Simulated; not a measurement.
Functionals compared on OH on the 1x1 (10-10) surface of wurtzite GaN (cut with top plane Ga + N), one in a 2x1 cell, started at the site 'top Ga', in the program (plane waves, PAW). The structure was relaxed with PBE; the other rows are single points on it, each with its references at the same level. Cutoff 420 eV (500 eV for r2SCAN). The points keep PBE's geometry, so the relaxation of a polaron and the settling of charge on one site are left out.

Slab: 34 atoms, 9.3 Å thick at the start under the adsorbate (thin: gaps and levels are the slab's own); k 3x4x1, smearing 0.01 eV, dipole-corrected; 16 atoms held, the rest relaxed; no symmetry held; spin-polarised, ending with about 1.0 μB a cell; orders that need a larger cell were not tried, no spin-orbit, no U, no dispersion correction. At the end it is bonded to Ga. In PBE it is, or lies within 0.03 eV of, the lowest of the starts that converged. These notes are the PBE run's. r2SCAN: The program's check for a lower electronic state was not made. Adsorption energies are against H2O(g) − ½ H2(g). A negative adsorption energy means that the adsorbate is more stable on the surface than in its reference.

```csv
functional,adsorption energy (eV),magnetic moment of the cell (μB),rough cost of the single point
PBE,0.44,1.00,–
RPBE,0.47,1.00,about 12 core-minutes (a rough figure)
r2SCAN,…,1.00,about 18 core-minutes (a rough figure)
```

Q: Complete the blanks.

A: 
- r2SCAN, adsorption energy (eV): 0.10

The program is a code for electronic structure.
